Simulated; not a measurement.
## A computed series for BeS: response to strain

The parent structure is BeS in the zinc blende structure (space group F-43m, No. 216; a = 4.8761 Å). Axes: x, y, z lie along the cube axes.

Strains are applied to the cell and any free atomic positions relax; under biaxial strain the out-of-plane vector relaxes too.

Calculations: PBE, PAW, 420 eV (without spin-orbit coupling).

```tsv
biaxial strain, plane normal [001], relaxed out of plane (%)	out-of-plane strain (%)
0	0.00
0.5	-0.39
1	-0.78
1.5	-1.17
2	?
2.5	-1.97
3	-2.38
```

Question: Fit ε⊥ = −νε + γε² (strains in %) to the rows shown and predict the withheld row.

Answer: Least squares on the printed values gives ν = 0.77 (the biaxial Poisson response) and γ = -0.007 (largest residual 0.00 %); this predicts -1.57 %, and the run gives -1.57 %, in agreement.

Whether these cells are dynamically stable was not tested.
